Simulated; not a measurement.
Antifluorite Be₂C, treated with PBEsol-D3(BJ) (plane waves, PAW).

Settings: plane-wave cutoff 520 eV, 14×14×14 k mesh, Fermi–Dirac smearing 0.01 eV, scalar-relativistic PAW data made under PBE.

Cell (relaxed at this level):

```
Be2C
1.0
    0.00000     2.13542     2.13542
    2.13542     0.00000     2.13542
    2.13542     2.13542     0.00000
Be C
2 1
Direct
  0.25000   0.25000   0.25000
  0.75000   0.75000   0.75000
  0.00000   0.00000   0.00000
```

Question: Predict the bulk modulus B0, band gap, smallest direct gap on the k points sampled and pressure derivative B′ of the bulk modulus.

Answer: 
- bulk modulus B0: 215 GPa
- band gap: 1.09 eV (indirect)
- smallest direct gap on the k points sampled: 4.17 eV
- pressure derivative B′ of the bulk modulus: 3.5

Computed values are for the static lattice.

Cost on a shared machine: roughly 13 core-seconds.
